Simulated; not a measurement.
```
CELL_PARAMETERS angstrom
      3.82388     0.00000     0.00000
     -1.91194     3.31158     0.00000
      0.00000     0.00000    33.74000
ATOMIC_POSITIONS crystal
  Se 0.66667 0.33333 0.27382
  Sn 0.00000 0.00000 0.32118
  Se 0.33333 0.66667 0.36874
  Se 0.00000 0.00000 0.45246
  Sn 0.66667 0.33333 0.49985
  Se 0.33333 0.66667 0.54742
  Se 0.66667 0.33333 0.63137
  Sn 0.00000 0.00000 0.67885
  Se 0.33333 0.66667 0.72630
```

Levels used, each named beside its values: PBE+D3(BJ) (plane waves to 420 eV, PAW); PBE+D3(BJ) with spin-orbit coupling (plane waves to 420 eV, PAW). Geometries and values that name no level are of the first. Values not marked SOC have no spin–orbit coupling. Its k-point mesh 9×9×1, Fermi–Dirac width 0.01 eV. A dipole correction is on.

Q: Name the layers and their stacking, and give its gap.

A: 3 layers of SnSe2, started at antiparallel, shifted by (2/3,1/3) (SnSe2 octahedral (1T); facing atoms over hollows or bridges).
```
Property                                                                                                       Value
---------------------------------------------------------------------  ---------------------------------------------
step of the vacuum level across the stack (top less bottom)                                                 +0.06 eV
PBE gap over the mesh and listed points off it                         0.50 eV, indirect (lowest direct gap 0.76 eV)
valence and conduction edges under the vacuum level of the lower face                               5.85 and 5.36 eV
PBE+SOC gap at the same geometry                                                                             0.48 eV
```
